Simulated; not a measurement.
Seebeck coefficient (μV/K, mean over directions) of p-type CdS (P6_3mc) against carrier density, PBEsol, rigid bands run with an electronic-structure code. Computed gap 1.09 eV; densities at which minority carriers matter at this gap, or further valleys turn the trend, are left out. Conductivity mass 1.19 mₑ (harmonic mean over directions), N_v = 6.4e19 cm⁻³ at 300 K.

```csv
hole density,300 K,500 K
1e16 cm⁻³,977,1053
1e17 cm⁻³,779,[?]
1e18 cm⁻³,581,657
3e18 cm⁻³,486,562
1e19 cm⁻³,384,459
3e19 cm⁻³,293,366
1e20 cm⁻³,[?],[?]
3e20 cm⁻³,128,182
1e21 cm⁻³,66,104
```

Problem. Fill in the missing entries.

Solution. 
- 1e17 cm⁻³, 500 K: 855
- 1e20 cm⁻³, 300 K: 200
- 1e20 cm⁻³, 500 K: 266

Rigid bands with a gap fixed in temperature, one relaxation time for all states, no polarons or phonon drag, and whether or not such doping can be reached. Spin-orbit coupling is left out; where it splits the top of the valence band, N_v and the p-type Seebeck coefficient come out somewhat high without it.
